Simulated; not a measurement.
Al (fcc), Σ5 (001) twist. One Cu atom replaces one Al atom in a bicrystal of 47 atoms (one solute to 41 Å² of one boundary, a high coverage); atoms relaxed, cell held. Energies count from the site farthest from both boundaries, which lies only 5.0 Å away; negative means that the solute is drawn to the site. The cell is neutral. k-points: Γ-centred 5×5×2 mesh; occupations: Fermi-Dirac, 0.10 eV; spin polarisation not allowed. Scalar-relativistic, no spin-orbit coupling.

Sites tried, by distance from the nearest boundary plane (Å): 0.67, 1.04, 1.05, 1.12.

Q: Does Cu segregate by PBE, and with what energy at each site?

A: 0.67 Å: -0.07 eV; 1.04 Å: -0.04 eV; 1.05 Å: 0.05 eV; 1.12 Å: 0.05 eV. The most favoured site tried binds it by 0.07 eV.
